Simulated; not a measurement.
**Effect of uniaxial strain ε_zz = +3.00 % on Pd**

Take Pd in the fcc (Cu type) structure (space group Fm-3m, No. 225; a = 3.9455 Å; relaxed with 0.1 eV smearing) as the base. Axes: x, y, z lie along the cube axes.

Modification: the cell is stretched by 3.00 % along z with no lateral relaxation, atoms relaxed at fixed cell.

All numbers come from Kohn–Sham DFT with the PBE functional, run with PAW and 420 eV plane waves, spin-orbit coupling left out. Γ-centred 29×29×29 mesh, Fermi–Dirac width 0.1 eV.

```tsv
quantity	base	changed	shift
volume per atom	15.35 Å³	15.82 Å³	+0.461 Å³
space group	Fm-3m (No. 225)	I4/mmm (No. 139)	–
shortest interatomic distance	2.790 Å	2.790 Å	0.000 Å
energy relative to the base (free energy F)	0 meV/atom	+8.2 meV/atom	+8.2 meV/atom
band gap	zero	zero	–
stress (xx, yy, zz, yz, xz, xy; compression positive)	–	(-4.0, -4.0, -5.5, 0.0, 0.0, 0.0) GPa	–
```

No phonon test of stability was made. All final runs are without spin polarisation. Pd lies near a magnetic instability that expansion can trigger; it was not tested.
